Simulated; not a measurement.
## Response to strain in HgSe

Start from HgSe in the zinc blende structure (space group F-43m, No. 216; a = 6.1328 Å). Axes: x, y, z lie along the cube axes.

Strains are applied to the cell and any free atomic positions relax.

Calculations: PBEsol (PAW; 420 eV plane waves; no spin-orbit coupling).

Notes on the quantities. energy relative to the base: free energy F; pressure: mean of the normal stresses, compression positive.

```json
[
 {"variant": "base", "energy relative to the base": "0 meV/atom", "pressure": "0.0 GPa", "shortest interatomic distance": "5.018 bohr"},
 {"variant": "uniaxial strain ε_zz = −3.00 %", "energy relative to the base": "+5.2 meV/atom", "pressure": "1.7 GPa", "shortest interatomic distance": "4.969 bohr"},
 {"variant": "uniaxial strain ε_zz = −2.00 %", "energy relative to the base": "+2.3 meV/atom", "pressure": "1.1 GPa", "shortest interatomic distance": "4.985 bohr"},
 {"variant": "uniaxial strain ε_zz = −1.50 %", "energy relative to the base": "+1.3 meV/atom", "pressure": "0.8 GPa", "shortest interatomic distance": "4.993 bohr"},
 {"variant": "uniaxial strain ε_zz = −1.00 %", "energy relative to the base": "+0.6 meV/atom", "pressure": "0.5 GPa", "shortest interatomic distance": "5.002 bohr"},
 {"variant": "uniaxial strain ε_zz = −0.50 %", "energy relative to the base": "+0.1 meV/atom", "pressure": "___", "shortest interatomic distance": "___"},
 {"variant": "uniaxial strain ε_zz = +0.50 %", "energy relative to the base": "+0.1 meV/atom", "pressure": "-0.2 GPa", "shortest interatomic distance": "5.027 bohr"},
 {"variant": "uniaxial strain ε_zz = +1.00 %", "energy relative to the base": "+0.5 meV/atom", "pressure": "-0.5 GPa", "shortest interatomic distance": "5.035 bohr"},
 {"variant": "uniaxial strain ε_zz = +1.50 %", "energy relative to the base": "+1.2 meV/atom", "pressure": "-0.7 GPa", "shortest interatomic distance": "5.044 bohr"},
 {"variant": "uniaxial strain ε_zz = +2.50 %", "energy relative to the base": "+3.3 meV/atom", "pressure": "-1.2 GPa", "shortest interatomic distance": "5.060 bohr"}
]
```

Q: Complete the table.

A: 
- uniaxial strain ε_zz = −0.50 %, pressure: 0.3 GPa
- uniaxial strain ε_zz = −0.50 %, shortest interatomic distance: 5.010 bohr

The mesh was chosen for an insulator and is coarse for the gapless case. Stability against distortions was not tested. All final runs are without spin polarisation.
